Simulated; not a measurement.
Response to strain and stress in CaBr2

The parent structure is CaBr2 in the rutile structure (space group P4_2/mnm, No. 136; a = 6.7371 Å, c = 4.3224 Å). Axes: x, y, z lie along a, b, c of the conventional cell.

Atoms relax in every strained cell; under biaxial strain the out-of-plane vector relaxes, under stress the whole cell.

Method: PBEsol, PAW, 420 eV (spin-orbit coupling left out).

**Question.** Only one of these changes the space group of the base. Which?
(A) biaxial strain +1.55 %, plane normal [001]
(B) isotropic strain +1.37 %
(C) 5 GPa uniaxial compression along x
(D) biaxial strain −0.89 %, plane normal [001]

**Answer.** C, 5 GPa uniaxial compression along x. Computed: biaxial strain +1.55 %, plane normal [001]: P4_2/mnm (No. 136); biaxial strain −0.89 %, plane normal [001]: P4_2/mnm (No. 136); 5 GPa uniaxial compression along x: Pnnm (No. 58); isotropic strain +1.37 %: P4_2/mnm (No. 136). Compression along x makes a and b unequal, which breaks the fourfold symmetry. Here the response is no small elastic strain: the cell collapses along x, from 6.74 to 4.26 Å, while b grows to 8.13 Å, so the result is a strongly changed structure and not slightly strained rutile.

Only the symmetry that the load breaks is released, and stability is untested. The base is a generated model structure; CaBr2 need not exist in this form.
